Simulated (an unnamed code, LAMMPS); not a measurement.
Ge sphere of 167 atoms, radius 0.95 nm, coherent in Si, 6x6x6 cubic cells at the host's lattice parameter

Cell 32.82 × 32.82 × 32.82 Å, Si1561Ge167, 1728 atoms. Prepared with Tersoff's 1989 multicomponent potential (SiCGe.tersoff) (LAMMPS): minimisation. 

That structure was relaxed on with the unnamed code with PBE, support functions at accuracy medium on the grid of 370 eV. Basis: localised support functions (accuracy medium) on a full density matrix. k-points: zone centre alone; occupations: Fermi-Dirac, 0.010 eV; spin polarisation not allowed. Spin-orbit coupling is left out.

Problem. What does DFT change in the classical structure?

Solution. The energy falls by 0.7 meV an atom over 3 steps; atoms move by 0.009 Å root mean square, 0.03 Å at most.
```json
[
 {"quantity": "4-fold atoms (%)", "classical minimum": "100.0", "after DFT steps": "100.0"},
 {"quantity": "spread of bond angles (°)", "classical minimum": "0.8", "after DFT steps": "0.9"}
]
```
